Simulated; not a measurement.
Level of theory: PBE (plane waves to 420 eV, PAW).

Plane-averaged electrostatic potential energy along the normal, in eV from the Fermi level, for F on the 1x1 (100) surface of rock-salt HfC (cut with top plane C + Hf), one in a 1x1 cell, started at the site 'top Hf':

```tsv
z (Å)	V (eV)
5.20	4.12
5.49	4.12
5.78	4.12
6.07	4.11
6.36	4.10
6.64	4.09
6.93	4.05
7.22	3.98
7.51	3.83
7.80	3.52
8.09	2.89
8.38	1.59
8.67	-1.20
8.96	-6.91
9.24	-13.83
9.53	-16.72
9.82	-14.06
10.11	-8.49
10.40	-3.44
10.69	-1.17
10.98	-2.63
11.27	-7.85
11.56	-14.31
11.84	-17.05
12.13	-14.20
12.42	-7.96
12.71	-2.61
13.00	-0.49
13.29	-1.88
13.58	-7.24
13.87	-14.11
14.16	-16.90
14.44	-14.06
14.73	-8.19
15.02	-2.69
15.31	0.30
15.60	0.16
15.89	-3.77
16.18	-11.41
16.47	-16.09
16.76	-14.58
17.04	-10.32
17.33	-5.69
17.62	-0.51
17.91	2.95
18.20	2.58
18.49	1.49
18.78	2.23
19.07	5.01
19.36	8.01
19.64	8.55
19.93	8.74
20.22	8.79
20.51	8.81
20.80	8.81
21.09	8.81
21.38	8.81
21.67	8.81
21.96	8.81
22.24	8.81
22.53	8.81
22.82	8.81
23.11	8.81
```

Set-up: 9 atoms, 7.0 Å thick at the start under the adsorbate (thin: gaps and levels are the slab's own); mesh 8x8x1; 0.1 eV smearing; dipole correction on; 4 atoms held, the rest relaxed; held to the start's symmetry, so lower structures may exist; no spin, no spin-orbit, no U, no dispersion correction. At the end it is bonded to Hf. In PBE it is, or lies within 0.03 eV of, the lowest of the starts that converged.

**Question.** The surface cell has an area of 10.82 Å². What dipole along the normal does the step between the two vacuum levels imply?

**Answer.** the top vacuum level lies 4.69 eV above the bottom one; p = −ε₀ A ΔV (ε₀ = 0.005526 e/(V·Å)) gives -0.28 e·Å a cell.
